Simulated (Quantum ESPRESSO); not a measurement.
**One base run on Mg₁₄ZnSb (Amm2, 16 atoms in the cell) and variants with one or two settings moved**

Mg$_{14}$ZnSb has the orthorhombic space group Amm2 (No. 38), Pearson symbol oS32. Cell: a = 10.2868 Å, b = 6.4723 Å, c = 10.8364 Å, α = 90.00°, β = 90.00°, γ = 90.00°. Mg1 on 2a is surrounded by no neighbour by this rule. Mg2 on 2a is surrounded by no neighbour by this rule. Mg3 on 4e is surrounded by 2 Zn at 3.129–3.182 Å and 2 Sb at 3.147–3.164 Å. Mg4 on 4d is surrounded by no neighbour by this rule. Mg5 on 8f has 1 Zn at 3.139 Å and 1 Sb at 3.162 Å (bent). Mg6 on 4c sees 1 Zn at 3.111 Å. Mg7 on 4c is coordinated by 1 Sb at 3.164 Å. Zn on 2b sees 10 Mg at 3.111–3.182 Å and 2 Sb at 3.236 Å (anticuboctahedral). 1 further independent sites are not listed. (Neighbours: up to the widest gap in distance over summed covalent radii, below 1.35, at either atom; cation-cation and far metal-metal contacts left out.)
(The calculation used a cell of 16 atoms; values per cell refer to that cell.)

Base run A: LDA (PZ), GBRV 1.5 ultrasoft (LDA) pseudopotentials (Quantum ESPRESSO), self-consistent single point.

Its settings: ecutwfc = 50 Ry; ecutrho = 250 Ry; occupations = smearing; smearing = cold; degauss = 0.0073499 Ry; potentials = {Mg: mg_lda_v1.4.uspp.F.UPF, Zn: zn_lda_v1.uspp.F.UPF, Sb: sb_lda_v1.4.uspp.F.UPF}; K_POINTS = automatic 2 5 5 1 1 1; conv_thr = 1e-09 Ry; mixing_beta = 0.4.

The starting cell comes from a database of computed structures (which also holds hypothetical and non-ambient phases and stackings), without a prior relaxation at this level.

ΔF is the free energy per atom less that of run A. 

Runs:
- B: conv_thr: 1e-09 Ry → 7.3e-14 Ry
- C: nosym: default → true
- D: nbnd: default (106) → 89, which leaves too few empty bands above the 175 electrons for a smeared metal
- E: degauss: 0.0073499 Ry → 0.02205 Ry; K_POINTS: automatic 2 5 5 1 1 1 → automatic 4 7 7 1 1 1
- F: K_POINTS: automatic 2 5 5 1 1 1 → automatic 3 5 5 1 1 1

| run | ΔF (meV/atom) | pressure (GPa) | largest force (eV/Å) | k-points |
|---|---|---|---|---|
| A | 0.00 | -2.62 | 0.156 | 9 |
| B | 0.00 | -2.62 | 0.156 | 9 |
| C | 0.00 | -2.62 | 0.156 | 25 |
| D | 2.3 | -2.62 | 0.162 | 9 |
| E | -9.9 | -2.59 | 0.169 | 32 |
| F | -6.9 | -2.61 | 0.151 | 18 |

Run C against A: The free energy stays essentially unchanged (within 1 meV/atom), the pressure stays at -2.62 GPa and the largest force stays at 0.156 eV/Å.

Run D against A: The free energy rises by 2.3 meV/atom, the pressure stays at -2.62 GPa and the largest force goes from 0.156 to 0.162 eV/Å.
